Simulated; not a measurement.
Terminations of the (110) surface of bcc Ta, measured from the surface 'clean 1x1'. Atoms come from or go to: Ag: fcc Ag, Au: fcc Au, Os: hcp Os, Re: hcp Re, Sb: rhombohedral Sb, Se: trigonal Se, Si: silicon, Sn: beta tin, Ta: bcc Ta, V: bcc V, Zn: hcp Zn, Zr: hcp Zr. ΔE is the energy of forming the row's surface from that one (negative: more stable at these reservoirs); the vacuum level's shift is aligned on the shared bottom. No zero-point or thermal terms. These are constructed structures in small cells; real faces may alloy, dewet or reconstruct in larger ones, and not all known structures of the face are among them. Slabs of about 11 Å with all that they carry, Fermi-Dirac smearing of 0.1 eV. Bottom of the slabs: a bare face, its two planes held. Relaxed from the named starts with such symmetry as they have, on meshes of like density; energies extrapolated to zero smearing; no spin-orbit coupling, no U. Spin-polarised runs, if any, are marked in brackets, and their order is one that fits the cell; the others ran without spin. A dash marks a value that is undefined for that row (no clear gap, or no work function of a gapped slab) or was not read reliably on its mesh.

Level of theory: PBE (plane waves to 420 eV, PAW).

```csv
surface,atoms added per 1x1,ΔE per 1x1 (eV),shift of the vacuum level (eV),work function (eV)
"a cell of two sites (a+b, b-a) surface alloy, Au on one Ta site of the top plane","+0.5 Au, -0.5 Ta",-0.42,-0.40,4.34
"a cell of two sites (a+b, b-a) layer of Si, one a cell, on the site that continues the host's stacking",+0.5 Si,-0.19,-0.02,4.71
"a cell of two sites (a+b, b-a) layer of Sb, one a cell, on the site that continues the host's stacking",+0.5 Sb,-0.77,0.10,4.83
a pseudomorphic layer of Ag in the host's stacking,+1 Ag,___,-0.73,4.00
"a pseudomorphic layer of V in the host's stacking [spin, 1.3 μB a cell]",+1 V,___,-0.80,3.93
a layer of Zn in place of the second plane,"-1 Ta, +1 Zn",___,0.32,5.05
a pseudomorphic layer of Re in the host's stacking,+1 Re,0.08,-0.21,4.52
a pseudomorphic layer of Sn in the host's stacking,+1 Sn,___,-0.41,4.32
"a cell of two sites (a+b, b-a) layer of Se, one a cell, on the site that continues the host's stacking",+0.5 Se,-1.44,0.20,4.93
"a cell of two sites (a+b, b-a) surface alloy, Si on one Ta site of the top plane","+0.5 Si, -0.5 Ta",-0.64,-0.63,4.11
a layer of Os in place of the third plane,"+1 Os, -1 Ta",-0.27,0.07,4.81
a layer of Zr in place of the second plane,"-1 Ta, +1 Zr",0.42,0.04,4.77
```

Fill in the missing entries.


- a pseudomorphic layer of Ag in the host's stacking, ΔE per 1x1 (eV): -0.44
- a pseudomorphic layer of V in the host's stacking [spin, 1.3 μB a cell], ΔE per 1x1 (eV): 0.19
- a layer of Zn in place of the second plane, ΔE per 1x1 (eV): 0.61
- a pseudomorphic layer of Sn in the host's stacking, ΔE per 1x1 (eV): -0.70
